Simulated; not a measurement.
Antifluorite Li2Se: elastic constant C12 by level of theory

No measured value is used here.

```
level (code)     value (GPa)  cell (Å³/atom)
---------------  -----------  --------------
LDA            20.8           16.68
PBE            17.2           18.06
PBEsol         18.5           17.51
r²SCAN         17.6           17.87
HSE06           [?]           17.72
```

Question: What belongs in the gaps?

Answer: 
- HSE06, value (GPa): 18.2

Each level is taken at its own relaxed cell. Cutoffs and k meshes differ between the levels. The program's density-functional and Hartree–Fock values are scalar-relativistic unless marked +SOC, with PAW data made under PBE.
